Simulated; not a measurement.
Take Si (space group P6_3/mmc, No. 194; a cell from a computed database, its experimental status unchecked) as the base.

```xyz
4
Lattice="3.8249 0.0000 0.0000 -1.9124 3.3124 0.0000 0.0000 0.0000 6.3247" Properties=species:S:1:pos:R:3 pbc="T T T"
Si     0.0000     2.2083     0.3985
Si     1.9124     1.1041     5.9262
Si     1.9124     1.1041     3.5609
Si     0.0000     2.2083     2.7638
```

Levels (PAW): PBEsol (420 eV, without spin-orbit coupling); HSE06 (420 eV, no SOC).

The geometry is relaxed with PBEsol.

| Quantity | Result |
|---|---|
| PBEsol lowest conduction level above the VBM at special points | M 0.30 eV; K 0.68 eV; L 0.82 eV; Γ 0.97 eV |

With HSE06 at the same geometry, the lowest conduction level above the VBM at special points goes from M 0.30 eV; K 0.68 eV; L 0.82 eV; Γ 0.97 eV to M 0.96 eV; K 1.35 eV; L 1.51 eV; Γ 1.71 eV.

Single points use the geometry relaxed with PBEsol. HSE06 gaps are upper bounds (no full band path). The levels and masses belong to the bands next to the band gap. No phonon test of stability was made. This is not the structure that Si has at room temperature and ambient pressure.
